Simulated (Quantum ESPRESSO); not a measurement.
Input and output of a self-consistent single point for SrCo2P2 (I4mm, 5 atoms in the cell) (Quantum ESPRESSO).

Method of the run: PBEsol, PSlibrary PAW (PBE) pseudopotentials (plane waves; Quantum ESPRESSO).

```xyz
5
Lattice="1.8916 -1.8916 5.7149 1.8916 1.8916 5.7149 -1.8916 -1.8916 5.7149" Properties=species:S:1:pos:R:3 pbc="T T T"
Sr     0.0000     0.0000     0.0500
Co    -1.8916     0.0000     2.8575
Co     0.0000     1.8916     2.8575
P      0.0000     0.0000     7.4756
P      0.0000     0.0000     3.9543
```
Moments meant for the start (each program seeds them in its own way; μB, in the order of the atoms Sr Co Co P P): 0.0 3.0 3.0 0.0 0.0.

Reference input (self-consistent single point, DFT, PBEsol, plane waves, PSlibrary PAW (PBE) pseudopotentials): ecutwfc = 50 Ry; ecutrho = 350 Ry; occupations = smearing; smearing = fd; degauss = 0.0073499 Ry; nspin = 2; input_dft = pbesol; K_POINTS = automatic 6 6 6 0 0 0; conv_thr = 1e-11 Ry; mixing_beta = 0.4. This run's input differs from it in these lines:

```diff
@@ -24,3 +24,3 @@
 &ELECTRONS
-   conv_thr = 1.0e-11
+   conv_thr = 7.3e-03
    mixing_beta = 0.4
```

Output, abridged:

```
     Self-consistent Calculation

     iteration #  1     ecut=    50.00 Ry     beta= 0.40

     total energy              =    -684.29664460 Ry
     estimated scf accuracy    <       0.94071439 Ry

     total magnetization       =     2.04 Bohr mag/cell
     absolute magnetization    =     2.09 Bohr mag/cell

     iteration #  2     ecut=    50.00 Ry     beta= 0.40

     total energy              =    -683.98797116 Ry
     estimated scf accuracy    <       8.28161642 Ry

     total magnetization       =     2.69 Bohr mag/cell
     absolute magnetization    =     3.04 Bohr mag/cell

     iteration #  3     ecut=    50.00 Ry     beta= 0.40

   [... lines left out ...]

     total energy              =    -684.77727799 Ry
     estimated scf accuracy    <       0.01372643 Ry

     total magnetization       =     0.93 Bohr mag/cell
     absolute magnetization    =     1.10 Bohr mag/cell

     iteration #  7     ecut=    50.00 Ry     beta= 0.40

     Magnetic moment per site  (integrated on atomic sphere of radius R)
     atom   1 (R=0.346)  charge=  8.1963  magn=  0.0031
     atom   2 (R=0.238)  charge=  7.0586  magn=  0.4442
     atom   3 (R=0.238)  charge=  7.0586  magn=  0.4442
     atom   4 (R=0.238)  charge=  2.4566  magn= -0.0065
     atom   5 (R=0.238)  charge=  2.4504  magn= -0.0072
     End of self-consistent calculation

     the Fermi energy is    11.1440 ev

!    total energy              =    -684.77819455 Ry
     estimated scf accuracy    <       0.00133943 Ry
     smearing contrib. (-TS)   =      -0.00735585 Ry
     internal energy E=F+TS    =    -684.77083871 Ry

     total magnetization       =     0.86 Bohr mag/cell
     absolute magnetization    =     1.02 Bohr mag/cell

     convergence has been achieved in   7 iterations

     Forces acting on atoms (cartesian axes, Ry/au):

     atom    1 type  1   force =     0.00000000    0.00000000   -0.00488239
     atom    2 type  2   force =     0.00000000    0.00000000    0.00109797
     atom    3 type  2   force =     0.00000000    0.00000000    0.00109797
     atom    4 type  3   force =     0.00000000    0.00000000   -0.01833635
   [... lines left out ...]
     Total force =     0.028362     Total SCF correction =     0.041559
   [... lines left out ...]
     SCF correction compared to forces is large: reduce conv_thr to get better values

          total   stress  (Ry/bohr**3)                   (kbar)     P=     -122.23
  -0.00082628   0.00000000  -0.00000000         -121.55        0.00       -0.00
  -0.00000000  -0.00082628   0.00000000           -0.00     -121.55        0.00
  -0.00000000   0.00000000  -0.00084016           -0.00        0.00     -123.59

   JOB DONE.
```

The run met its very loose threshold in 7 iterations, with the density still unconverged. The stress suffers most: the pressure reads -122 kbar, against -18 kbar in the reference run, so it can't be used. Against the reference run the free energy goes up by 3.0 meV/atom, the largest force goes from 0.491 to 0.541 eV/Å and the size of the net moment moves little (0.15 to 0.17 μB/atom). The full log also holds: “SCF correction compared to forces is large: reduce conv_thr to get better values”.

The starting cell comes from a database of computed structures (which also holds hypothetical and non-ambient phases and stackings), without a prior relaxation at this level. Its lattice was rescaled by up to half a per cent. One atom was moved a little off its site on purpose. The moments shrank to a small part of their start, a low-spin state that need not be the lowest.

Cost on one core of a shared machine: roughly 3 min.
